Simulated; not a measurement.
Cu vacancy (V_Cu) in CuAl2 (I4/mcm) (start: the Cu site; 48-site cell, 4×4×4 shifted sampling), charge 0. Computed with PBE, PAW (plane waves to 420 eV). The perfect host isn't quite at rest in this cell, so part of the energy change on relaxing the defect may belong to the host.

```yaml
total_energy_of_the_defect_cell: -116584.5086 eV
total_energy_of_the_perfect_cell: -123210.7441 eV
"μ(Cu) in fcc Cu, atoms added −1": -6625.1754 eV
"Δμ(Cu), Al-rich": -0.481 eV
```

Task: Work out the formation energy.

Result: E_f = E(defect) − E(perfect) − Σ n μ = 6626.235 − (6625.656) = 0.58 eV.
